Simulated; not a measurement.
A geometry from early in the relaxation of a constructed model of the (0001) surface of hcp Ti, (√3x√3)R30° layer of Cl, one a cell, on the site that continues the host's stacking (bottom of the slab: a bare face, its two planes held).

```xyz
19
Lattice="4.4080 2.5449 0.0000 -4.4080 2.5449 0.0000 0.0000 0.0000 30.0000" Properties=species:S:1:pos:R:3 pbc="T T T"
Ti     1.4693     0.8483     8.1098
Ti     0.0000     3.3933     8.1098
Ti    -1.4693     0.8483     8.1098
Ti     0.0000     1.6966    10.4356
Ti     2.9386     1.6966    10.4356
Ti    -2.9386     1.6966    10.4356
Ti     1.4693     0.8483    12.7739
Ti     0.0000     3.3933    12.7757
Ti    -1.4693     0.8483    12.7757
Ti     0.0019     1.6955    15.1056
Ti     2.9367     1.6955    15.1056
Ti    -2.9386     1.6988    15.1056
Ti     1.4693     0.8483    17.4992
Ti     0.0000     3.3933    17.4715
Ti    -1.4693     0.8483    17.4715
Ti     0.0197     1.6853    19.7252
Ti     2.9190     1.6853    19.7252
Ti    -2.9386     1.7193    19.7252
Cl     1.4693     0.8483    21.6954
```

Set-up: 19 atoms, 13.8 Å thick at the start; mesh 9x9x1; 0.1 eV smearing; dipole correction on; one frame; symmetry of the start imposed; no spin, no spin-orbit, no U.

Question: Which of the free atoms feel forces over three tenths of the largest with PBE, and what are they? Held atoms (counted from 1): 1, 2, 3, 4, 5, 6.

Answer: 

```csv
atom,Fx (eV/Å),Fy,Fz
Cl19,0.00,0.00,-0.63
```
